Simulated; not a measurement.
Where the default PAW files enter, the runs use the earlier of the program's two default sets.

## Evanescent states of BN (P6_3/mmc, 4 atoms a cell, 9.6 Å³ an atom) along the normal of (001)

The crystal is layered, with nitrogen over nitrogen and boron over ring centres in neighbouring layers. This isn't the usual stacking of hexagonal BN, which has boron over nitrogen.

The numbers are results of r2SCAN (plane waves, PAW), not measurements.

The gap is the functional's own, uncorrected, and κ follows it; spin-orbit coupling is left out. Mid-gap means the computed energy nearest the middle.

Energies count from the valence-band top; κ is the least over a 18×18 mesh across the current.

```csv
E (eV),κ (1/Å),where
0.10,0.197,off Γ
0.30,0.325,off Γ
0.50,0.402,off Γ
0.70,0.459,off Γ
0.90,0.458,Γ
1.10,(withheld),Γ
1.30,(withheld),Γ
1.50,(withheld),Γ
1.70,(withheld),Γ
1.90,(withheld),Γ
2.10,(withheld),Γ
2.30,(withheld),Γ
2.50,(withheld),Γ
2.70,(withheld),Γ
2.90,(withheld),Γ
3.10,0.339,Γ
3.30,0.321,Γ
3.50,0.302,Γ
3.70,0.280,Γ
3.90,0.197,off Γ
```

Fill in the missing entries.


- 1.10, κ (1/Å): 0.452
- 1.30, κ (1/Å): 0.444
- 1.50, κ (1/Å): 0.436
- 1.70, κ (1/Å): 0.427
- 1.90, κ (1/Å): 0.418
- 2.10, κ (1/Å): 0.407
- 2.30, κ (1/Å): 0.396
- 2.50, κ (1/Å): 0.383
- 2.70, κ (1/Å): 0.370
- 2.90, κ (1/Å): 0.355
